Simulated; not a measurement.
# Point defects in BeSe

The reference is an 8-atom supercell of BeSe in the zinc blende structure (space group F-43m, No. 216; a = 5.1777 Å) at its relaxed geometry.

One neutral defect a cell, atoms relaxed at fixed cell.

Level of theory: PBE/PAW, scalar-relativistic without spin-orbit coupling, earlier PAW set.

| case | largest displacement of a host atom from its site in the perfect cell | pressure |
|---|---|---|
| perfect supercell | – | 0.0 GPa |
| As on a Se site | (withheld) | 0.1 GPa |
| Be vacancy | (withheld) | -1.6 GPa |
| Be on a Se site (antisite), symmetric start | 0.05 Å | -1.4 GPa |
| Se vacancy | 0.04 Å | -5.2 GPa |
| Se on a Be site (antisite) | 0.36 Å | 11.5 GPa |

Q: What belongs in the blanks?

A: 
- As on a Se site, largest displacement of a host atom from its site in the perfect cell: 0.00 Å
- Be vacancy, largest displacement of a host atom from its site in the perfect cell: 0.03 Å

Other magnetic orders, which the real material may have, were not ruled out. In so small a cell the defect repeats every few ångströms: this is an ordered compound, not a dilute defect. The mesh was chosen for an insulator and is coarse for the gapless case. Defects with a symmetric start kept the site's symmetry and may sit on a saddle; the others started slightly shaken. Seeded moments were not kept for As on a Se site, Be vacancy, Be on a Se site (antisite) and Se vacancy and more.
